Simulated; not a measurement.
Cubic perovskite BaZrO3, treated with r²SCAN-D4 (PAW).

Settings: plane-wave cutoff 560 eV, 8×8×8 k mesh, Fermi–Dirac smearing 0.01 eV, scalar-relativistic PAW data made under PBE.

The cell is scaled about its equilibrium volume:

| V (Å³/atom) | P (GPa) | direct gap at Γ (eV) | smallest gap on the k mesh (eV) |
|---|---|---|---|
| 13.908 | 11.68 | 4.038 | 3.902 |
| 14.204 | 7.36 | 4.018 | 3.850 |
| 14.500 | 3.48 | 3.995 | 3.798 |
| 14.796 | 0.00 | 3.967 | 3.746 |
| 15.092 | -3.13 | 3.936 | 3.693 |
| 15.388 | -5.94 | 3.902 | 3.640 |
| 15.684 | -8.46 | 3.866 | 3.587 |

The fundamental gap (3.75 eV at the equilibrium volume, with added k points) lies elsewhere than Γ–Γ.

Measured, for comparison: band gap 5.3 eV (temperature not stated, not corrected to a static lattice, first of three measured values (5.3, 4.86, 4.8); as tabulated in Lindman et al. (2015), arXiv:1503.06612).

Spin–orbit coupling is not included.
